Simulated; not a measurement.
# Effect of pressure −2 GPa on BiOF

The parent structure is BiOF (space group P4/nmm, No. 129; a = 3.801 Å, c = 6.241 Å).

Perturbation: hydrostatic tension (pressure −2 GPa).

All numbers come from Kohn–Sham DFT with the PBE functional, run with PAW and 420 eV plane waves, scalar-relativistic without spin-orbit coupling. k-mesh 9×9×6 (Γ-centred); smearing 0.05 eV (Fermi–Dirac).

| quantity | base | changed | shift |
|---|---|---|---|
| volume per atom | 15.02 Å³ | 15.37 Å³ | +0.35 Å³ |
| density | 8.99 g/cm³ | 8.78 g/cm³ | -0.205 g/cm³ |
| lattice parameter a | 3.801 Å | 3.825 Å | +0.024 Å |
| c/a ratio | 1.642 | 1.648 | +0.006 |
| shortest interatomic distance | 2.302 Å | 2.312 Å | +0.010 Å |
| enthalpy H = E + PV relative to the base's energy | – | -0.19 eV/atom | – |
| band gap | 3.15 eV | 3.09 eV | -0.06 eV |
| gap character | direct at Z | direct at Z | – |
| mean gap deformation potential ΔEg/Δln V | – | -2.8 eV | – |
| width of the top valence band | 1.05 eV | 1.01 eV | -0.032 eV |
| electron mass | 1.1 mₑ along k, 0.41 mₑ across (at Z) | 1.2 mₑ along k, 0.41 mₑ across (at Z) | – |

With Bi present, leaving out spin-orbit coupling can change the band edges. Load acts through the strain it causes; cell and atoms are relaxed under it. Effective masses come from finite differences of ±0.01 Å⁻¹. Along k means along the line from Γ to the band edge. Stability against distortions was not tested.
